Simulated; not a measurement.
A periodic cell of Ti (hcp) whose third vector is tilted, so that it holds one planar fault; atoms relaxed along the normal.

```yaml
crystal:
  lattice:
    - [2.93946, 0.00000, 0.00000]
    - [0.00000, 4.65503, 0.00000]
    - [1.71469, 0.00000, 15.27388]
  atoms:
    - { symbol: Ti, position: [0.41834, 0.00000, 0.13999] }
    - { symbol: Ti, position: [0.47369, 0.50000, 0.04510] }
    - { symbol: Ti, position: [0.44298, 0.00000, 0.95490] }
    - { symbol: Ti, position: [0.88081, 0.50000, 0.20432] }
    - { symbol: Ti, position: [0.22506, 0.00000, 0.47133] }
    - { symbol: Ti, position: [0.28641, 0.50000, 0.36615] }
    - { symbol: Ti, position: [0.82155, 0.00000, 0.30592] }
    - { symbol: Ti, position: [0.69161, 0.50000, 0.52867] }
    - { symbol: Ti, position: [0.03585, 0.00000, 0.79568] }
    - { symbol: Ti, position: [0.09512, 0.50000, 0.69408] }
    - { symbol: Ti, position: [0.63025, 0.00000, 0.63385] }
    - { symbol: Ti, position: [0.49833, 0.50000, 0.86001] }
```

k-points: Γ-centred 14×9×3 mesh; occupations: Fermi-Dirac, 0.10 eV; spin polarisation not allowed. No spin-orbit coupling.

**Question.** By how much is the crystal slipped, and what fault energy does PBE give against the unslipped cell?

**Answer.** On the prismatic {10-10} plane the upper crystal moved by 7/12 of 1/3<11-20>, a shift of (1.71, 0.00) Å; the fault energy is 1350 mJ/m² at the held height of the stack.
